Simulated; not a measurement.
The reference is CdSiP₂ in the chalcopyrite structure (space group I-42d, No. 122; a = 5.644 Å, c = 10.500 Å). Axes: x, y, z lie along a, b, c of the conventional cell.

One thing is altered: uniaxial strain ε_zz = +0.90 %, all other strain components held at zero, atoms relaxed at fixed cell.

Levels (PAW): PBEsol (420 eV, spin-orbit coupling left out); r2SCAN (500 eV, scalar-relativistic without spin-orbit coupling).

The geometry is relaxed with PBEsol.

| Quantity | Value |
|---|---|
| PBEsol pressure | -0.71 GPa |
| PBEsol band gap | 1.31 eV |
| PBEsol gap character | direct at Γ |

**Question.** Predict the pressure, band gap and gap character from r2SCAN.

**Answer.** The pressure goes up by 1.246 GPa, from -0.71 GPa to 0.53 GPa; the band gap goes up by 0.35 eV to 1.66 eV; the gap character remains direct at Γ.

Single points use the geometry relaxed with PBEsol. Their cutoffs differ, which shifts pressures a little. Whether these cells are dynamically stable was not tested.
